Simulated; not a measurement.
The parent structure is PbF₂ in the fluorite structure (space group Fm-3m, No. 225).

```
CELL_PARAMETERS angstrom
      0.00000     3.00037     3.00037
      3.00037     0.00000     3.00037
      3.00037     3.00037     0.00000
ATOMIC_POSITIONS crystal
  Pb 0.00000 0.00000 0.00000
  F  0.25000 0.25000 0.25000
  F  0.75000 0.75000 0.75000
```

Cartesian axes are those of the cell as printed.

Calculations: PBE (PAW; 420 eV plane waves; without spin-orbit coupling).

For the base:

| Property | Value |
|---|---|
| Valley order | X along ⟨100⟩ 4.42 eV; L along ⟨111⟩ 5.03 eV; a point along ⟨110⟩, about 0.6 Å⁻¹ from Γ 5.40 eV |
| Volume per atom | 18.01 Å³ |

Perturbation: compressive biaxial strain of 0.50 % in the plane normal to [001], as in epitaxy on a mismatched substrate; the out-of-plane cell vector and the atoms relax.

**Question.** How does this affect the valley order?

**Answer.** The valley order (the lowest conduction-band minima on the path, energy above the VBM, named in the base's zone) changes from X along ⟨100⟩ 4.42 eV; L along ⟨111⟩ 5.03 eV; a point along ⟨110⟩, about 0.6 Å⁻¹ from Γ 5.40 eV to X along [100] 4.40 eV; X along [001] 4.43 eV; L along [1-1-1] 5.02 eV; a point along [1-10], about 0.6 Å⁻¹ from Γ 5.36 eV.

**Question.** Estimate the effect on the volume per atom.

**Answer.** The volume per atom drops by 0.094 Å³ to 17.91 Å³.

Spin-orbit coupling, missing from the scalar runs, can matter with Pb. The levels and masses belong to the bands next to the band gap. Stability against distortions was not tested.
